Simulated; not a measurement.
**Quick settings and what they miss: TiHg (P4/mmm, 2 atoms in the cell)**

Self-consistent single point.

```
TiHg
1.0
    2.96459     0.00000     0.00000
    0.00000     2.96459     0.00000
    0.00000     0.00000     4.03184
Ti Hg
1 1
Direct
  0.50000   0.50000   0.50000
  0.00000   0.00000   0.00000
```
Moments meant for the start (each program seeds them in its own way; μB, in the order of the atoms Ti Hg): 1.0 0.0.

Computed with PBEsol, harder PAW files (source: dft) made with PBE (plane waves).

Base settings: basis.ecutwfc = 740 eV; kpoints.mp_grid.grid = 11 11 8; hamiltonian.xc = pbesol; hamiltonian.pseudopotentials = {kind: paw, source: dft}; magnetization.spin_polarized = true; scf.occupations.method = gaussian; scf.occupations.width = 0.1 eV.

Tight run (finer mesh or higher cutoff; not a proven limit): basis.ecutwfc: 740 eV → 1035 eV; kpoints.mp_grid.grid: 11 11 8 → 15 15 11; scf.convergence.dr2_threshold: default (1e-07 eV) → 1e-09 eV. It gave Fermi level (on the code's own zero) 17.07 eV; pressure 1.23 GPa; size of the cell's spin moment 0.47 μB.

Quick runs, as changes from the base:
- A: the base itself
- B: basis.ecutwfc: 740 eV → 590 eV; kpoints.mp_grid.grid: 11 11 8 → 6 6 6; kpoints.mp_grid.shift: default → 0.5 0.5 0.5
- C: basis.ecutwfc: 740 eV → 370 eV; kpoints.mp_grid.grid: 11 11 8 → 2 2 2; hamiltonian.xc: pbesol → lda; scf.occupations.method: gaussian → fermi_dirac; scf.occupations.width: 0.1 eV → 0.5 eV; scf.convergence.dr2_threshold: default (1e-07 eV) → 0.0001 eV [LDA (PW92)]
- D: basis.ecutwfc: 740 eV → 370 eV; kpoints.mp_grid.grid: 11 11 8 → 4 4 4; hamiltonian.xc: pbesol → lda; scf.occupations.width: 0.1 eV → 0.5 eV [LDA (PW92)]

Energies are extrapolated to zero smearing width, which holds to low order in the width alone.

Dashes: energy of C, D, another energy zero.

† marks runs with another functional, U, potentials or spin treatment: their distance from the tight run is not a convergence error alone.

The count of work is k-points × plane waves × bands × iterations; it is no time. 

Pressures in the table are the program's without its Pulay estimate, at a fixed set of plane waves; the tight run's value above holds the estimate. The huge misses of C and D come almost wholly from the missing Pulay term at 370 eV: with the estimate, their pressures are -0.9 and -4.4 GPa.

The starting cell comes from a database of computed structures (which also holds hypothetical and non-ambient phases and stackings), without a prior relaxation at this level. Its lattice was rescaled by a random factor within 2.5 % of one. The cell's moment fell from 1.0 μB at the start to 0.47 μB in the tight run and 0.30 μB in A, and vanished in C and D. No other starting moments are compared here, so these states need not be the lowest.

| run | energy less tight (meV/atom) | pressure less tight (GPa) | size of the net moment less tight (μB/atom) | count of work / tight |
|---|---|---|---|---|
| A | -2.9 | -0.28 | -0.09 | 0.27 |
| B | -10.0 | -1.23 | -0.11 | 0.030 |
| C† | – | -107.68 | -0.24 | 0.0050 |
| D† | – | -110.28 | -0.24 | 0.015 |

Among the runs at the tight run's level, the energy misses run from 2.9 to 10.0 meV/atom.

Left out of this page: 2 runs of the series outside the window shown, repeating another row's setting, or not comparable.

Keys are those of the program.
